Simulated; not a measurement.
# Te on the P site in zinc-blende AlP

These are PBE, PAW (plane waves to 420 eV) values and carry that method's errors. Cell: 64 sites, 2×2×2; final energies on a 2×2×2 shifted mesh. Site at the start: the P site. Charged cells carry a point-charge image correction with potential alignment at far atoms. Dielectric constants: PBE linear response of the host. Host gap at this level: 1.63 eV. Finite-size and sampling errors can reach tenths of an eV here. Levels are measured in PBE's own, too narrow, gap. Spin–orbit coupling is left out, which can matter for Te, the one heavy element here. Each state is the lowest found from its start.

Formation energies E_f are given with the Fermi level at the valence-band maximum. Chemical conditions: Al-rich (Δμ(P) = -1.26 eV, Δμ(Te) = -0.46 eV, bounded by Al2Te5 (C2/m); only phases computed here count, gases as isolated molecules at 0 K). The Al-richer telluride Al2Te3 isn't counted; it would hold Δμ(Te) lower under Al-rich conditions and so raise E_f. Reference phases: P: black phosphorus, Te: trigonal Te.

| charge | moment (μB) | largest move off a lattice site (Å) | image correction with alignment (eV) | E_f, Al-rich (eV) |
|---|---|---|---|---|
| +1 | not spin-polarised | 0.28 | 0.34 | -0.89 |
| 0* | 1.0 | 0.30 | – | – |
| −1* | not spin-polarised | 0.33 | – | – |

* At this level the carrier isn't localised at the defect: at charge 0 electrons occupy the conduction band; at charge −1 electrons occupy the conduction band. Such a state is shallow or no state of the defect, and this cell gives it no level.

One start was run for each charge, so lower states from other starts, such as strongly distorted ones, aren't ruled out.

Flagged in the runs: a doubtful potential alignment, a strain field that reaches the edge of the cell.
